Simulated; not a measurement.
This concerns the formation energy of TaS2 (CdI2 type, P-3m1) from the elements. Reaction: 2 S (Fddd) + Ta (bcc) → TaS2 (CdI2 type). The sign is products less reactants. The value is per atom of the solid.

TaS2 (CdI2 type, P-3m1), 3 atoms in the cell; metallic (partly filled levels) with PBE, k-point mesh 12×12×6 on the run's own vectors.
```yaml
crystal:
  lattice:
    - [3.32819, 0.00000, 0.00000]
    - [-1.66409, 2.88230, 0.00000]
    - [0.00000, 0.00000, 5.79008]
  atoms:
    - { symbol: Ta, position: [0.00000, 0.00000, 0.00000] }
    - { symbol: S, position: [0.66667, 0.33333, 0.73314] }
    - { symbol: S, position: [0.33333, 0.66667, 0.26686] }
```

S (Fddd), 32 atoms in the cell, k-point mesh 4×4×4 on the run's own vectors. Conventional cell: a = 10.3211 Å, b = 12.6924 Å, c = 24.3750 Å, α = β = γ = 90.00°.

Ta (bcc, Im-3m), 1 atom in the cell, k-point mesh 26×26×26 on the run's own vectors. Conventional cell: a = b = c = 3.2869 Å, α = β = γ = 90.00°.

All numbers come from an electronic-structure code, plane waves with PAW, the program's default PAW set, cutoff 420 eV, 500 eV for r2SCAN. The structures are at rest with PBE+D3(BJ); other levels are single points on them. Neutral cells; Fermi-Dirac smearing of at most 0.10 eV in the solids, energies taken to zero width. The lattices are those relaxed with PBE+D3(BJ), so at other levels the solids can be strained, which adds to the spread. Larger cells are relaxed from a start prepared with the learned potential CHGNet, on a coarser mesh till forces fall under 0.03 eV/Å, which some starts already meet. A dispersion term (D3(BJ), or D4 for r2SCAN) was computed beside these levels and is taken off wherever the name lacks it. The PAW files were made for PBE and serve at the other functionals too. Space groups of crystals are read within 0.01 Å. Static lattices, no vibrational contributions. No structure search was made; lower ones may exist. The runs are scalar-relativistic, without spin-orbit coupling.

Q: Predict the value from r2SCAN+D4.

A: -1.18 eV/atom, for 2 S (Fddd) + Ta (bcc) → TaS2 (CdI2 type).

Q: What do the other levels give, and how wide is the spread?

A: 
```json
[
 {"Level": "PBE", "value (eV/atom)": "-1.04", "less r2SCAN+D4": "0.14"},
 {"Level": "PBE+D3(BJ)", "value (eV/atom)": "-1.09", "less r2SCAN+D4": "0.09"}
]
```

The levels shown span 0.14 eV/atom, from r2SCAN+D4 (-1.18) to PBE (-1.04).
